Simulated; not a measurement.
**Hypothetical R-3m TlGaO2, response to strain**

Base system: TlGaO2 (space group R-3m, No. 166; a hypothetical phase, not in the database extracts checked; layered, stacked along the Cartesian z axis).

```
TlGaO2
1.0
    1.53485     0.88615     6.38366
   -1.53485     0.88615     6.38366
    0.00000    -1.77229     6.38366
Ga Tl O
1 1 2
Direct
  0.00000   0.00000   0.00000
  0.50000   0.50000   0.50000
  0.28069   0.28069   0.28069
  0.71931   0.71931   0.71931
```

Cartesian axes are those of the cell as printed.

Strains are applied to the cell and any free atomic positions relax; under biaxial strain the out-of-plane vector relaxes too; under stress the whole cell relaxes.

Method: plane-wave PAW DFT at the PBEsol level (unnamed code 420 eV), spin-orbit coupling left out.

Notes on the quantities. energy relative to the base: free energy F; pressure: mean of the normal stresses, compression positive.

| case | energy relative to the base | pressure | shortest interatomic distance |
|---|---|---|---|
| base | 0 meV/atom | 0.0 GPa | 2.039 Å |
| biaxial strain −0.91 %, plane normal [001], relaxed out of plane | +2.0 meV/atom | 1.8 GPa | 2.029 Å |
| biaxial strain +1.16 %, plane normal [001], relaxed out of plane | [?] | -2.1 GPa | 2.052 Å |
| biaxial strain +3.35 %, plane normal [001], relaxed out of plane | +24 meV/atom | -5.5 GPa | 2.077 Å |
| isotropic strain −2.51 % | +31 meV/atom | 11.2 GPa | 2.001 Å |
| uniaxial strain ε_yy = −1.33 % | [?] | 1.8 GPa | 2.016 Å |
| uniaxial stress, 1 GPa compression along z | +0.2 meV/atom | – | 2.039 Å |
| uniaxial stress, 2 GPa compression along z | +0.8 meV/atom | – | 2.039 Å |

Q: Some entries are withheld; estimate them.

A: 
- biaxial strain +1.16 %, plane normal [001], relaxed out of plane, energy relative to the base: +3.1 meV/atom
- uniaxial strain ε_yy = −1.33 %, energy relative to the base: +1.6 meV/atom

A case with no gap was solved on a k-mesh chosen for an insulator, which is coarse for it. Beyond what the load breaks, stability against distortions was not tested. The final runs are not spin-polarised. No dispersion term is included in the PBEsol runs.
